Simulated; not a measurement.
Consider CdS in the zinc blende structure (space group F-43m, No. 216).

Level of theory: PBEsol, no SOC, earlier PAW set.

Measured: band gap 2.48 eV (0 K or low temperature; as listed in arXiv:1206.3780); lattice parameter a 5.832 Å (room temperature; as listed in arXiv:1206.3780).

### Question
What do the calculations give for these quantities, and how do they miss?

### Answer
```csv
level,band gap,lattice parameter a
PBEsol,1.01 eV,5.825 Å
```

Computed minus measured — band gap: PBEsol -1.47 eV; lattice parameter a: PBEsol -0.1 %. Measured values not marked as corrected hold thermal and zero-point effects that the static-lattice runs lack. A measured gap can be an optical one, lowered by exciton binding. Levels without spin-orbit coupling miss its lowering of the gap, often about a third of the valence-band splitting.

Stability against distortions was not tested.
